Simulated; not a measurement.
Take a 16-atom supercell of Re in the hcp (Mg type) structure (space group P6_3/mmc, No. 194; a = 2.751 Å, c = 4.441 Å) at its relaxed geometry as the base.

Method: plane-wave PAW DFT at the PBEsol level (unnamed code 420 eV), scalar-relativistic without spin-orbit coupling.

For the base:

- Pressure = 0.1 GPa
- Mean distance from the defect site to its nearest host atoms = 2.73 Å

One thing is altered: a neutral Sb on a Re site, atoms relaxed at fixed cell, starting from a slightly rattled geometry.

Tabulated Pauling electronegativity and covalent radius: Re 1.90, 1.51 Å; Sb 2.05, 1.39 Å.

Problem. Estimate the effect on the largest displacement of a host atom from its site in the perfect cell, pressure and mean distance from the defect site to its nearest host atoms.

Solution. The largest displacement of a host atom from its site in the perfect cell amounts to 0.11 Å; the pressure goes up by 7.16 GPa to 7.2 GPa; the mean distance from the defect site to its nearest host atoms grows by 0.08 Å (2.73 Å → 2.81 Å).

The cell is small, so the values are those of an ordered compound at a high defect concentration; dilute-limit values will differ. All final runs are without spin polarisation. The defect cell is not spin-polarised.
